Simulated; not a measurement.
Consider Ge in the diamond structure (space group Fd-3m, No. 227; a = 5.673 Å). Axes: x, y, z lie along the cube axes.

Level of theory: DFT with r2SCAN, PAW potentials and a 500 eV plane-wave cutoff, no spin-orbit coupling, earlier PAW set.

Strains are applied to the cell and any free atomic positions relax; under biaxial strain the out-of-plane vector relaxes too.

One change was made to it. Results:

The shortest interatomic distance drops by 0.0098 Å to 2.447 Å; the energy rises by 9.1 meV/atom.

### Question
Which of these changes matches the shifts?
A. strain tensor (xx, yy, zz, yz, xz, xy) = (+1.46, +0.42, −1.92, −1.16, −0.89, +0.91) %
B. uniaxial strain ε_xx = +4.28 %
C. biaxial strain +1.04 %, plane normal [001], relaxed out of plane

### Answer
A, strain tensor (xx, yy, zz, yz, xz, xy) = (+1.46, +0.42, −1.92, −1.16, −0.89, +0.91) %. For comparison, the energy relative to the base in the other runs: biaxial strain +1.04 %, plane normal [001], relaxed out of plane gives +2.1 meV/atom; uniaxial strain ε_xx = +4.28 % gives +16 meV/atom.

Whether these cells are dynamically stable was not tested.
